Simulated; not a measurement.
A bare NiAl wire along [100], square section, 8 atoms a period, relaxed period 2.607 Å, atoms relaxed at each strain.

```json
[
 {"strain": "-0.015", "energy (meV a period)": "+19.6", "axial force (nN)": "-1.64"},
 {"strain": "+0.015", "energy (meV a period)": "+17.0", "axial force (nN)": "+1.37"}
]
```

Calculation: PBE (plane waves to 420 eV, PAW). Mesh 1×1×22. No spin polarisation, so a magnetic state wasn't tested. It repeats along c; a and b span vacuum. An idealised model, cut from the bulk lattice. Only distortions within the start's symmetry and period were free. Buckling under compression is shut out by symmetry and the short period. Energies are free energies at a Fermi–Dirac width of 0.05 eV, from the unstrained cell.

Largest distance between nuclei across the axis 6.2 Å.

Q: Work out the axial stiffness dF/dε in two ways, and what it means for a modulus.

A: From the forces: (+1.37 − (-1.64))/0.030 = 100 nN. From the energies: (E₊ + E₋)/(ε² c) = 0.0366 eV/(0.015² × 2.607 Å) = 62.4 eV/Å = 100 nN. The two agree to within 1 %. A modulus needs an area, which is a convention at this size: a disc as wide as the nuclei (6.2 Å) gives 331 GPa, one 2.5 Å wider 168 GPa.
